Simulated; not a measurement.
Rock-salt ZnS (model structure) (like a known high-pressure phase)

Method: PBE (PAW).

Numerical settings: plane-wave cutoff 500 eV, 14×14×14 k mesh, Fermi–Dirac smearing 0.05 eV, scalar-relativistic PAW data made under PBE.

Cell (relaxed at this level):

```cif
data_SZn
_chemical_formula_sum 'Zn1 S1'
_space_group_name_H-M_alt 'P 1'
_space_group_IT_number 1
_cell_length_a 3.60852
_cell_length_b 3.60852
_cell_length_c 3.60852
_cell_angle_alpha 60.000
_cell_angle_beta 60.000
_cell_angle_gamma 60.000
loop_
_space_group_symop_operation_xyz
  'x, y, z'
loop_
_atom_site_label
_atom_site_type_symbol
_atom_site_fract_x
_atom_site_fract_y
_atom_site_fract_z
_atom_site_occupancy
Zn1 Zn 0.00000 0.00000 0.00000 1
S1 S 0.50000 0.50000 0.50000 1
```

| Property | Result |
|---|---|
| band gap | none |

The computed numbers hold no vibrational or temperature effects.

A model structure was made by putting elements into a prototype or built by hand; it is no filed structure, need not be a known phase, and can be a saddle point held by its symmetry.
